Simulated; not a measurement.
# Pressure series in PbTiO3

Consider PbTiO3 in the cubic perovskite structure (space group Pm-3m, No. 221; a = 3.967 Å).

Cell and atoms are relaxed at each pressure.

Calculations: PBE, without spin-orbit coupling, earlier PAW set.

Candidates:
(a) pressure 22.5 GPa
(b) pressure −1 GPa
(c) pressure 15 GPa
(d) pressure 4.5 GPa

Before the change:

```
Quantity    Value
--------  -------
Band gap  1.66 eV
```

Task: Order them by band gap, lowest first.

Result: (a) pressure 22.5 GPa (1.51 eV), (c) pressure 15 GPa (1.56 eV), (d) pressure 4.5 GPa (1.63 eV), (b) pressure −1 GPa (1.67 eV)

With Pb present, leaving out spin-orbit coupling can change the band edges. Load acts through the strain it causes; cell and atoms are relaxed under it. Stability against distortions was not tested. Competing high-pressure phases were not computed. All final runs are without spin polarisation. Many cubic perovskites are stable only at high temperature; tilts and polar distortions were not tested. This is not the structure that PbTiO3 has at room temperature and ambient pressure.
